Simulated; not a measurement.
Start from Cu in the fcc (Cu type) structure (space group Fm-3m, No. 225; a = 3.630 Å).

Structures relaxed with PBE, PAW, 420 eV (no spin-orbit coupling).

Base:

Simulated powder pattern, Co Kα, λ = 1.79026 Å (kinematic, ideal powder, no thermal factors, no anomalous dispersion; the 10 strongest lines at most, above 2 %, up to 2θ = 90°):

```json
[
 {"2θ (°)": "50.57", "I/Imax (%)": "100", "hkl": "(111)"},
 {"2θ (°)": "59.11", "I/Imax (%)": "46", "hkl": "(200)"},
 {"2θ (°)": "88.46", "I/Imax (%)": "29", "hkl": "(220)"}
]
```

Now apply this change: Au replaces 25.0 % of the Cu, ordered in a cell of 4 atoms (starting symmetry C2/m) and fully relaxed. This ordering is hypothetical: real ordered Cu3Au has the cubic L1₂ structure.

Starting cell:

```
Cu3Au
1.0
    0.00000    -1.88785    -1.88785
   -1.88785    -1.88785     3.77571
   -3.77571     1.88785    -1.88785
Au Cu
1 3
Cartesian
  0.00000   0.00000   0.00000
 -3.77571  -1.88785   1.88785
 -1.88785  -1.88785   0.00000
 -3.77571   0.00000   0.00000
```

Problem. Where do the lines fall after the change?

Solution. 
Simulated powder pattern, Co Kα, λ = 1.79026 Å (kinematic, ideal powder, no thermal factors, no anomalous dispersion; the 10 strongest lines at most, above 2 %, up to 2θ = 90°):

```json
[
 {"2θ (°)": "22.81", "d (Å)": "4.528", "I/Imax (%)": "26", "hkl": "(001)"},
 {"2θ (°)": "23.99", "d (Å)": "4.307", "I/Imax (%)": "29", "hkl": "(200)"},
 {"2θ (°)": "29.86", "d (Å)": "3.474", "I/Imax (%)": "19", "hkl": "(2 0 -1)"},
 {"2θ (°)": "47.83", "d (Å)": "2.208", "I/Imax (%)": "100", "hkl": "(111)"},
 {"2θ (°)": "48.36", "d (Å)": "2.186", "I/Imax (%)": "48", "hkl": "(2 0 -2)"},
 {"2θ (°)": "49.12", "d (Å)": "2.154", "I/Imax (%)": "46", "hkl": "(400)"},
 {"2θ (°)": "55.80", "d (Å)": "1.913", "I/Imax (%)": "64", "hkl": "(3 1 -1)"},
 {"2θ (°)": "57.50", "d (Å)": "1.861", "I/Imax (%)": "29", "hkl": "(202)"},
 {"2θ (°)": "83.71", "d (Å)": "1.341", "I/Imax (%)": "20", "hkl": "(1 1 -3)"},
 {"2θ (°)": "84.87", "d (Å)": "1.327", "I/Imax (%)": "19", "hkl": "(511)"}
]
```

The indices refer to each structure's own conventional cell; one index is shown for lines that coincide. The space group is now C2/m (No. 12).

Each cell is one ordered arrangement of few atoms, which overstates ordering effects compared with a random alloy. Stability against distortions was not tested. The final runs are not spin-polarised.
